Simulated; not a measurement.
## PBE against r2SCAN: Ni, biaxial strain +2.25 %, plane normal [001], relaxed out of plane

Base system: Ni in the fcc (Cu type) structure (space group Fm-3m, No. 225; a = 3.521 Å; ferromagnetic; relaxed with 0.1 eV smearing). Axes: x, y, z lie along the cube axes.

(Cell as relaxed with PBE.)

Levels (PAW): PBE (420 eV, no SOC); r2SCAN (500 eV, spin-orbit coupling left out).

Each level relaxes its own structure.

| base | PBE | r2SCAN |
|---|---|---|
| volume per atom | 10.91 Å³ | 10.53 Å³ |
| lattice parameter a | 3.521 Å | 3.479 Å |
| band gap | zero | zero |
| largest site moment | 0.67 μB | 0.79 μB |

One thing is altered: tensile biaxial strain of 2.25 % in the plane normal to [001], as in epitaxy on a mismatched substrate; the out-of-plane cell vector and the atoms relax.

```tsv
quantity	PBE	r2SCAN
volume per atom	11.10 Å³	(withheld)
pressure (mean of the normal stresses, compression positive)	-3.2 GPa	(withheld)
```

What does r2SCAN give?


- volume per atom, r2SCAN: 10.72 Å³
- pressure (mean of the normal stresses, compression positive), r2SCAN: -3.7 GPa

PBE's volume per atom lies 0.38 Å³ above r2SCAN's (3.6 %); PBE's pressure lies 0.5 GPa above r2SCAN's. Neither level is exact; r2SCAN is the comparison here, not a measurement.

Other magnetic orders, which the real material may have, were not ruled out. Stability against distortions was not tested.
